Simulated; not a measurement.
Consider ZrC in the rock salt structure (space group Fm-3m, No. 225; a = 4.709 Å; relaxed with 0.1 eV smearing). Axes: x, y, z lie along the cube axes.

Computed with an electronic-structure code, PBE, PAW, cutoff 420 eV, no spin-orbit coupling.

The change: a pure shear with ε_xy = ε_yx = 0.0200, atoms relaxed at fixed cell.

Predict the stress tensor and what it implies for the stiffness.

Stress of the strained cell less that of the base (GPa, compression positive):
```
    0.2    -6.1     0.0
   -6.1     0.2     0.0
    0.0     0.0     0.0
```

Then −Δσ/γ with γ = 2ε = 0.0400 gives secant stiffness values (nonlinear terms included at this strain): C66 ≈ 153 GPa.

As a check, the harmonic strain energy −½ V₀ Δσ:ε is 10.0 meV/atom; the computed energy rise is 10 meV/atom.

No phonon test of stability was made. The final runs are not spin-polarised.
